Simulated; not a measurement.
ZnS: uniaxial strain ε_xx = −2.40 %

The parent structure is ZnS in the wurtzite structure (space group P6_3mc, No. 186; a = 3.845 Å, c = 6.305 Å). Axes: x lies along a and z along c of the hexagonal cell.

Perturbation: the cell is compressed by 2.40 % along x with no lateral relaxation, atoms relaxed at fixed cell.

Level of theory: plane-wave PAW DFT at the PBE level (unnamed code 420 eV), no spin-orbit coupling. k-mesh 10×10×5 (Γ-centred); smearing 0.05 eV (Fermi–Dirac).

- Volume per atom: 19.70 Å³ (base 20.18 Å³)
- Shortest interatomic distance: 2.335 Å (base 2.357 Å)
- Energy relative to the base (free energy F): +4.3 meV/atom
- Pressure (mean of the normal stresses, compression positive): 1.73 GPa (base 0.00 GPa)
- Band gap: 2.09 eV (base 2.08 eV)
- Gap character: direct at Γ (base direct at Γ)
- Electron mass: 0.16 mₑ along z, 0.19 mₑ across (at Γ) (base 0.16 mₑ along c, 0.18 mₑ across (at Γ))
- Hole mass: 0.18 mₑ along x, 1.7 mₑ across (at Γ)
- Valence-band top at Γ (three highest levels, from the VBM): 0.00, -0.11, -0.19 eV (base 0.00, 0.00, -0.07 eV)
- Largest internal atomic displacement: 0.022 Å
- Stress (xx, yy, zz, yz, xz, xy; compression positive): (2.90, 1.30, 0.99, 0.00, 0.00, 0.00) GPa

Final structure:

```yaml
crystal:
  lattice:
    - [3.75300, 0.00000, 0.00000]
    - [-1.87650, 3.33011, 0.00000]
    - [0.00000, 0.00000, 6.30521]
  atoms:
    - { symbol: Zn, position: [0.33347, 0.66694, 0.00141] }
    - { symbol: Zn, position: [0.66653, 0.33306, 0.50141] }
    - { symbol: S, position: [0.33643, 0.67286, 0.37359] }
    - { symbol: S, position: [0.66357, 0.32714, 0.87359] }
```

Cost of the whole job for the changed cell (relaxation, final SCF and bands): around 90 core-seconds (rough).

Masses are band curvatures over ±0.01 Å⁻¹ around the edge. Stability against distortions was not tested. k-point labels follow each cell's own Brillouin zone.
